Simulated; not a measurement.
A computed series for NaMgF3: pressure series

The parent structure is NaMgF3 in the cubic perovskite structure (space group Pm-3m, No. 221; a = 3.9551 Å; a cell from a computed database, its experimental status unchecked).

Cell and atoms are relaxed at each pressure.

Level of theory: PBE, PAW, 420 eV (no SOC).

| pressure (GPa) | band gap (eV) |
|---|---|
| -2 | 5.78 |
| -1 | ? |
| 0 | 5.92 |
| 3 | 6.11 |
| 7 | 6.33 |
| 15 | 6.69 |

### Question
Fit E_g = E₀ + αP + βP² to the rows shown and predict the withheld row.

### Answer
Least squares on the printed values gives E₀ = 5.92 eV, α = 66.1 meV/GPa, β = -0.98 meV/GPa² (largest residual 0.00 eV); this predicts 5.85 eV, and the run gives 5.85 eV, in agreement.

Load acts through the strain it causes; cell and atoms are relaxed under it. Stability against distortions was not tested. Competing high-pressure phases were not computed. Many cubic perovskites are stable only at high temperature; tilts and polar distortions were not tested.
